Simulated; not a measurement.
MoSi2, response to strain

Start from MoSi$_{2}$ (space group I4/mmm, No. 139; relaxed with 0.1 eV smearing).

```
MoSi2
1.0
   -1.58700     1.58700     3.88936
    1.58700    -1.58700     3.88936
    1.58700     1.58700    -3.88936
Si Mo
2 1
Direct
  0.66479   0.66479   0.00000
  0.33521   0.33521   0.00000
  0.00000   0.00000   0.00000
```

Cartesian axes are those of the cell as printed.

Strains are applied to the cell and any free atomic positions relax.

Calculations: LDA, no SOC.

Candidates:
(a) uniaxial strain ε_xx = −0.50 %
(b) uniaxial strain ε_xx = −2.50 %
(c) uniaxial strain ε_xx = −1.00 %

Notes on the quantities. energy relative to the base: free energy F.

Q: By how much does each strain raise the energy relative to the base, in meV/atom? List them lowest first.

A: (a) uniaxial strain ε_xx = −0.50 % (+0.4 meV/atom), (c) uniaxial strain ε_xx = −1.00 % (+1.8 meV/atom), (b) uniaxial strain ε_xx = −2.50 % (+11 meV/atom)

Stability against distortions was not tested. All final runs are without spin polarisation.
